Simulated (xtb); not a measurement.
xtb 6.7.1, GFN1-xTB: Zn(F)(NMe2)(dme) (C[N](C)[Zn]1([F])<-[O](C)CC[O]->1C), 27 atoms. The geometry is a generated start, not checked to be a minimum at this level.

```
Item                                                                                                            Value
------------------------  -------------------------------------------------------------------------------------------
method                                                                                                       GFN1-xTB
--acc                                                                                                     1 (default)
--etemp (K)                                                                                             300 (default)
detailed input (--input)  none: ANC optimiser, Lindh (1995) Hessian, microcycle=20, maxdispl=1.0, hlow=0.01 (default)
basis functions                                                                                                    76
valence electrons                                                                                                  66
```

```xyz
27

Zn     0.6168    -0.7249     0.1699
F     -0.1654    -2.0243     1.0526
N      2.2642    -0.0908    -0.3540
C      2.9208     0.9095     0.4552
C      2.5113     0.1576    -1.7560
H      3.9921     0.9136     0.2255
H      2.5352     1.9273     0.2758
H      2.7998     0.6752     1.5117
H      2.1110     1.1280    -2.0948
H      3.5935     0.1631    -1.9373
H      2.0645    -0.6290    -2.3602
C     -0.7289     0.5846     2.6413
O     -0.7330     0.7294     1.2314
C     -2.0019     0.4601     0.6634
C     -1.8427     0.4690    -0.8545
O     -1.0513    -0.6008    -1.3255
C     -1.7590    -1.8222    -1.4728
H      0.2710     0.8475     2.9814
H     -0.9492    -0.4482     2.9256
H     -1.4650     1.2606     3.0908
H     -2.7201     1.2345     0.9718
H     -2.3596    -0.5211     1.0015
H     -1.3093     1.3792    -1.1399
H     -2.8272     0.4532    -1.3383
H     -2.1218    -2.2021    -0.5161
H     -1.0488    -2.5403    -1.8815
H     -2.5970    -1.6886    -2.1669
```

Charge 0 and multiplicity 1 are set for this test and not shown to be the ground state.

The structure is relaxed from this start with --opt LEVEL for the levels crude, sloppy, loose, lax, normal, tight, vtight, extreme, once each. Up to the end of the extreme run atoms move by at most 0.75 Å along an axis.

### Question
Which level is enough to come within 5 meV of the tightest end point?

### Answer
normal: 39 cycles against 185, ending 1.9 meV above.

```csv
level,cycles,energy above the extreme run (meV),gradient norm (eV/Å)
crude,6,23,0.21
sloppy,7,20,0.14
loose,12,11,0.14
lax,16,8.7,0.093
normal,39,1.9,0.015
tight,44,1.6,0.0058
vtight,68,0.75,0.0033
extreme,185,—,0.0025
```
